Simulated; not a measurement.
For NiAs-type CoSb, LDA (PAW) gives:

```
Quantity                    Result
------------------  --------------
lattice constant a         3.789 Å
c axis length              5.081 Å
bulk modulus               163 GPa
cohesive energy       5.41 eV/atom
formation enthalpy  -0.247 eV/atom
```

Task: What does r²SCAN-D4 (PAW) give for the same quantities?

Result: 
- lattice constant a: 3.834 Å (grows by 1.2 %)
- lattice parameter c: 5.137 Å (increases by 1.1 %)
- bulk modulus: 149 GPa (shrinks by 8.6 %)
- cohesive energy: 3.84 eV/atom (drops by 1.57 eV/atom)
- formation enthalpy: -0.063 eV/atom (moves by +0.184 eV/atom)

For comparison: formation enthalpy -0.217 ± 0.04 eV/atom (measured, 298 K, copied from a table, unchecked, not corrected to a static lattice; as tabulated in Wang et al. (2021), doi:10.1038/s41598-021-94550-5).

Changes are worked out from the printed values.

Unless a cell is named, each level is at its own relaxed cell (LDA 15.79, r²SCAN-D4 16.35 Å³/atom).

Levels without +SOC leave out spin–orbit coupling, which shifts energies and cells of such heavy elements.

The crystal itself was run without spin with LDA, r²SCAN-D4; a magnetic state was not tried in these runs.

The program's density-functional and Hartree–Fock values are scalar-relativistic unless marked +SOC, with PAW data made under PBE.
